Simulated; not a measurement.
Pressure series in CsSnI3

Base system: CsSnI3 in the cubic perovskite structure (space group Pm-3m, No. 221; a = 6.271 Å).

Cell and atoms are relaxed at each pressure.

Calculations: PBE (PAW, no spin-orbit coupling).

```tsv
case	density	band gap	shortest interatomic distance
base	4.26 g/cm³	0.45 eV	3.136 Å
pressure −2 GPa	[?]	1.15 eV	3.373 Å
pressure −1 GPa	3.91 g/cm³	0.78 eV	3.226 Å
pressure 0.3 GPa	4.31 g/cm³	[?]	3.123 Å
pressure 0.7 GPa	[?]	0.30 eV	3.099 Å
pressure 1.5 GPa	4.59 g/cm³	0.12 eV	3.059 Å
pressure 3 GPa	4.87 g/cm³	zero	2.998 Å
pressure 5 GPa	5.18 g/cm³	zero	2.937 Å
pressure 7.5 GPa	5.51 g/cm³	zero	2.877 Å
pressure 10 GPa	5.79 g/cm³	zero	2.830 Å
```

Task: What belongs in the blanks?

Result: 
- pressure −2 GPa, density: 3.42 g/cm³
- pressure 0.3 GPa, band gap: 0.40 eV
- pressure 0.7 GPa, density: 4.41 g/cm³

A case with no gap was solved on a k-mesh chosen for an insulator, which is coarse for it. With I present, leaving out spin-orbit coupling can change the band edges. Load acts through the strain it causes; cell and atoms are relaxed under it. Stability against distortions was not tested. No other phases were tried under pressure. All final runs are without spin polarisation. Many cubic perovskites are stable only at high temperature; tilts and polar distortions were not tested. A zero or small gap of CsSnI3 under pressure 0.7 GPa, CsSnI3 under pressure 1.5 GPa, CsSnI3 under pressure 3 GPa and CsSnI3 under pressure 5 GPa can be the functional's error rather than a property of the material.
